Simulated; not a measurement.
N on the 1x1 (111) surface of fcc Pt, one in a 2x2 cell, started at the site 'hollow Pt-Pt-Pt over Pt at depth 4.6 Å'

Method: r2SCAN, at the PBE geometry (plane waves to 500 eV, PAW).

Slab: 17 atoms, 6.9 Å thick at the start under the adsorbate (thin: gaps and levels are the slab's own); k 6x6x1, smearing 0.1 eV, dipole-corrected; single point; on the structure that PBE left under its start's symmetry; no spin, no spin-orbit, no U, no dispersion correction. At the end it is bonded to 3 Pt. In PBE it is, or lies within 0.03 eV of, the lowest of the starts that converged; the order may differ at this level.

```
Property                                                                                                                   Value
--------------------------------------------------------------------------------------  ----------------------------------------
adsorption energy against ½ N2(g) at the same level                                                                      0.25 eV
work function of the top face                                                                                            5.89 eV
change of the work function                                                                                              0.14 eV
change of the step from the bottom to the top vacuum level, against the clean slab                                       0.15 eV
height of the binding atom over the mean of the host atoms within 0.3 Å of the top one                                  105.8 pm
nearest host atoms of the binding atom                                                  Pt at 1.95 Å, Pt at 1.95 Å, Pt at 1.95 Å
cost                                                                                                 very roughly 4 core-minutes
```

A negative adsorption energy means that the adsorbate is more stable on the surface than in its reference.
